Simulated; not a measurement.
Consider the following.

```
CELL_PARAMETERS angstrom
     -2.65320     2.65320     5.34559
      2.65320    -2.65320     5.34559
      2.65320     2.65320    -5.34559
ATOMIC_POSITIONS crystal
  Zn 0.00000 0.00000 0.00000
  Zn 0.75000 0.25000 0.50000
  Si 0.50000 0.50000 0.00000
  Si 0.25000 0.75000 0.50000
  P  0.87500 0.86200 0.48700
  P  0.13800 0.62500 0.01300
  P  0.37500 0.38800 0.51300
  P  0.61200 0.12500 0.98700
```

No spin polarisation.

Level of theory: LDA, no spin-orbit coupling. k-mesh 9×9×9 (Γ-centred); smearing 0.05 eV (Fermi–Dirac).

### Question
Predict the space group and stress.

### Answer
- Space group: I-42d (No. 122)
- Stress (xx, yy, zz, yz, xz, xy; compression positive): (-1.95, -1.95, -4.36, 0.00, 0.00, 0.00) GPa

The cells carry an imposed strain or load. Stability against distortions was not tested. The cell was made from ZnSiP2 in the chalcopyrite structure (space group I-42d, No. 122) by this change: uniaxial strain ε_zz = +3.00 %.
